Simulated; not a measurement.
Most stable of the computed structures of the (111)A surface of zinc-blende GaP (Ga plane on top) against the chemical potentials. Δμ(H) counts from half an H2 molecule at 0 K; Δμ(Ga) runs from -0.86 eV (P-rich) to 0 (Ga-rich), a span set by the bulk's formation energy. Candidates: 2x2 Ga adatom at H3; 2x2 P adatom at H3; 2x2 cell from a buckled start [spin, 2.9 μB a cell]; Ga trimer, 2x2 (like top atoms buckled by 1.1 Å); 2x2 Ga adatom at T4; 2x2 Ga vacancy; relaxed from the ideal Ga-terminated 1x1 (like top atoms buckled by 0.7 Å) [spin, 2.9 μB a cell]; H on every top atom [spin start, no net moment]; 2x2 Ga adatom at T1 (2 Ga–Ga bonds formed); 2x2 P adatom at T4; 2x2 with 2 H on 4 top atoms [spin, 1.0 μB a cell]; P trimer, 2x2; 2x2 with 3 H on 4 top atoms; 2x2 with 1 H on 4 top atoms; 2x2 P adatom at T1 (2 Ga–P bonds formed) [spin start, no net moment]. Reservoirs: Ga: alpha gallium, P: black phosphorus. These are constructed structures in small cells; real faces may alloy, dewet or reconstruct in larger ones, and not all known structures of the face are among them. Slabs of about 13 Å with all that they carry, Fermi-Dirac smearing of 0.025 eV. Bottom of the slabs: H caps. Relaxed from the named starts with such symmetry as they have, on meshes of like density; energies extrapolated to zero smearing; no spin-orbit coupling, no U. Spin-polarised runs, if any, are marked in brackets, and their order is one that fits the cell; the others ran without spin.

These are PBE (plane waves to 420 eV, PAW) values and carry that method's errors.

| Δμ(H) (eV) | Δμ(Ga) = -0.86 eV | Δμ(Ga) = -0.65 eV | Δμ(Ga) = -0.43 eV | Δμ(Ga) = -0.22 eV | Δμ(Ga) = 0.00 eV |
|---|---|---|---|---|---|
| -2.0 | P trimer, 2x2 | P trimer, 2x2 | 2x2 Ga vacancy | 2x2 Ga vacancy | 2x2 Ga vacancy |
| -1.5 | ? | P trimer, 2x2 | 2x2 Ga vacancy | 2x2 Ga vacancy | 2x2 Ga vacancy |
| -1.0 | P trimer, 2x2 | P trimer, 2x2 | 2x2 Ga vacancy | 2x2 Ga vacancy | 2x2 Ga vacancy |
| -0.5 | P trimer, 2x2 | P trimer, 2x2 | 2x2 Ga vacancy | 2x2 Ga vacancy | 2x2 Ga vacancy |
| 0.0 | P trimer, 2x2 | ? | 2x2 with 3 H on 4 top atoms | 2x2 with 3 H on 4 top atoms | 2x2 with 3 H on 4 top atoms |

**Question.** Some entries are withheld; supply them.

**Answer.** 
- -1.5, Δμ(Ga) = -0.86 eV: P trimer, 2x2
- 0.0, Δμ(Ga) = -0.65 eV: 2x2 with 3 H on 4 top atoms
